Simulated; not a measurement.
**GaP (model structure, from the WC type, P-6m2, No. 187): properties by level of theory**

```tsv
level (code)	equilibrium lattice constant a (Å)	lattice parameter c (Å)
LDA	3.501	…
PBE	…	3.138
PBE-D3(BJ)	3.540	3.141
r²SCAN	…	3.108
r²SCAN+rVV10	…	3.110
```

**Question.** Some entries are withheld; supply them.

**Answer.** 
- LDA, lattice parameter c (Å): 3.129
- PBE, equilibrium lattice constant a (Å): 3.630
- r²SCAN, equilibrium lattice constant a (Å): 3.602
- r²SCAN+rVV10, equilibrium lattice constant a (Å): 3.582

The program's density-functional and Hartree–Fock values are scalar-relativistic unless marked +SOC, with PAW data made under PBE.

Computed values are for the static lattice.

A model structure was made by putting elements into a prototype or built by hand; it is no filed structure, need not be a known phase, and can be a saddle point held by its symmetry.
